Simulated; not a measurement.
Consider the energy of the reaction as written. Reaction: cell B → cell A. The sign is products less reactants.

Cell A: a sheet of composition Na2Cl2, 4 atoms, hexagonal cell of 4.64 Å (18.7 Å²), symmetry P-3m1, 3.0 Å thick under 16 Å of vacuum, in-plane vectors relaxed; planes from bottom to top: NaCl × 2; a model cell; spin state with PBE: run without spin, k-point mesh 12×12×1.
```xyz
4
Lattice="4.6441 0.0000 0.0000 -2.3221 4.0219 0.0000 0.0000 0.0000 19.0564" Properties=species:S:1:pos:R:3 pbc="T T T"
Na     0.0000     2.6813     8.2245
Cl     2.3221     1.3406     8.0240
Cl     0.0000     2.6813    11.0324
Na     2.3221     1.3406    10.8319
```

Cell B: a sheet of composition Na2Cl2 laid out as a (100) plane of NaCl (rock salt, Fm-3m), 4 atoms, square cell of 4.03 Å (16.2 Å²), symmetry P4/nmm, 3.0 Å thick under 16 Å of vacuum, in-plane vectors held at the crystal's; planes from bottom to top: NaCl × 2; all atoms within 0.5 Å of the crystal's sites, so no reconstruction; a model cell; spin state with PBE: run without spin, k-point mesh 8×8×1.
```
CELL_PARAMETERS angstrom
      4.02750     0.00000     0.00000
      0.00000     4.02750     0.00000
      0.00000     0.00000    18.89124
ATOMIC_POSITIONS crystal
  Na 0.00000 0.00000 0.43009
  Cl 0.50000 0.50000 0.42175
  Cl 0.00000 0.00000 0.57825
  Na 0.50000 0.50000 0.56991
```

All numbers come from an electronic-structure code, plane waves with PAW, the program's default PAW set, cutoff 420 eV, 500 eV for r2SCAN. The structures are at rest with PBE, within the held lattices; other levels are single points on them. HSE06 runs on coarser k-point meshes, mended by the PBE difference between the two meshes. Neutral cells; Fermi-Dirac smearing of at most 0.05 eV in the solids, energies taken to zero width. The lattices are those relaxed with PBE or held as stated, so at other levels the solids can be strained, which adds to the spread. A dispersion term (D3(BJ), or D4 for r2SCAN) was computed beside these levels and is taken off wherever the name lacks it. No zero-point or thermal terms. The cells' k-point meshes differ in density, so the last digit is unsettled. Cell A has symmetry P-3m1 and got no random move, so less symmetric positions, which may lie lower, weren't tried. Cell B has symmetry P4/nmm and got no random move, so less symmetric positions, which may lie lower, weren't tried.

Question: Predict the value from r2SCAN.

Answer: 0.20 eV, for cell B → cell A.

Question: What do the other levels give, and how wide is the spread?

Answer: 
```
Method  value (eV)  less r2SCAN
------  ----------  -----------
PBE           0.12        -0.08
HSE06         0.13        -0.07
```

The levels span 0.08 eV, which is large beside the value itself, but all of them put cell B lower.
